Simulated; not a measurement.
End structure of a N vacancy (middle of the slab) in a 2x2 cell of the 1x1 (10-10) surface of wurtzite AlN (cut with top plane Al + N):

```xyz
63
Lattice="6.2605 0.0000 0.0000 0.0000 10.0363 0.0000 0.0000 0.0000 28.5000" Properties=species:S:1:pos:R:3 pbc="T T T"
Al     1.5651     5.1306     9.9987
Al     1.5651    10.1488     9.9987
Al     4.6954     5.1306     9.9987
Al     4.6954    10.1488     9.9987
N      1.5651     1.8725     9.7801
N      1.5651     6.8906     9.7801
N      4.6954     1.8725     9.7801
N      4.6954     6.8906     9.7801
Al     0.0000     2.4583    10.5518
Al     0.0000     7.4764    10.5518
Al     3.1303     2.4583    10.5518
Al     3.1303     7.4764    10.5518
N      0.0000     4.3731    10.6282
N      0.0000     9.3912    10.6282
N      3.1303     4.3731    10.6282
N      3.1303     9.3912    10.6282
Al     0.0268     5.0121    12.4569
Al    -0.0005    10.0284    12.4839
Al     3.1034     5.0121    12.4569
Al     3.1307    10.0284    12.4839
N      0.0034     1.9192    12.4661
N      0.0052     6.9083    12.4681
N      3.1268     1.9192    12.4661
N      3.1251     6.9083    12.4681
Al     1.5651     2.4373    13.3617
Al     1.5651     7.5044    13.3371
Al     4.6954     2.4931    13.3506
Al     4.6954     7.4987    13.3426
N      1.5651     9.4271    13.3557
N      4.6954     4.4107    13.3483
N      4.6954     9.4245    13.3508
Al     1.5651     4.9912    15.2609
Al     1.5651    10.0013    15.1920
Al     4.6954     5.0005    15.1792
Al     4.6954    10.0059    15.1864
N      1.5651     1.8953    15.1786
N      1.5651     6.8935    15.1599
N      4.6954     1.8894    15.1650
N      4.6954     6.9110    15.1652
Al    -0.0082     2.4930    16.0480
Al    -0.0047     7.5176    16.0401
Al     3.1385     2.4930    16.0480
Al     3.1349     7.5176    16.0401
N     -0.0123     4.3970    16.0617
N      0.0007     9.4176    16.0596
N      3.1426     4.3970    16.0617
N      3.1296     9.4176    16.0596
Al    -0.0041     4.9621    17.9841
Al     0.0006     9.9787    17.9668
Al     3.1343     4.9621    17.9841
Al     3.1297     9.9787    17.9668
N     -0.0007     1.8562    17.8878
N      0.0006     6.8727    17.8859
N      3.1309     1.8562    17.8878
N      3.1296     6.8727    17.8859
Al     1.5651     2.5949    18.5571
Al     1.5651     7.6224    18.5463
Al     4.6954     2.5908    18.5709
Al     4.6954     7.6218    18.5462
N      1.5651     4.3667    18.7243
N      1.5651     9.3887    18.7294
N      4.6954     4.3638    18.7371
N      4.6954     9.3885    18.7263
```

Slab: 63 atoms, 8.9 Å thick at the start (thin: gaps and levels are the slab's own); k 3x2x1, smearing 0.01 eV, dipole-corrected; single point; on the structure that PBE left under its start's symmetry, with the 16 lowest atoms held fixed and only the rest relaxed (so the two faces differ, which also enters the vacuum step); spin-polarised from one start with parallel moments (other orders not tried), ending with about 0.7 μB a cell, a value that depends on the mesh; orders that need a larger cell were not tried, no spin-orbit, no U. The slab shows no gap on its mesh. The program's check for a lower electronic state was not made.

Question: What formation energy against ½ N2(g) at the same level does the program with r2SCAN, at the PBE geometry and the start's symmetry give?

Answer: 6.34 eV

Question: Give the change of the step from the bottom to the top vacuum level, against the clean slab at the level r2SCAN, at the PBE geometry and the start's symmetry.

Answer: -0.056 eV

Question: Give the work function of the top face at the level r2SCAN, at the PBE geometry and the start's symmetry.

Answer: 2.87 eV
